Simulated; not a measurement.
# The (110) surface of rutile GeO2 in its 1x1 cell (cut with top plane O, bottom plane O), outermost plane spacing 1.22 Å in the ideal cut

These are r2SCAN, at the PBE geometry (plane waves to 500 eV, PAW) values and carry that method's errors.

Model: 24-atom slab, Ge8O16, 12.0 Å thick at the start, 9x4x1 mesh, Fermi-Dirac 0.025 eV, dipole correction, single point; on the structure that PBE left under its start's symmetry; no spin, no spin-orbit, no U.

```json
{
  "surface energy (mean of both faces)": "71 meV/Å^2",
  "ionisation potential (bulk valence edge below the top vacuum level)": "8.30 eV",
  "electron affinity (the ionisation potential less the bulk band gap)": "6.40 eV",
  "cost": "roughly 5 core-minutes"
}
```
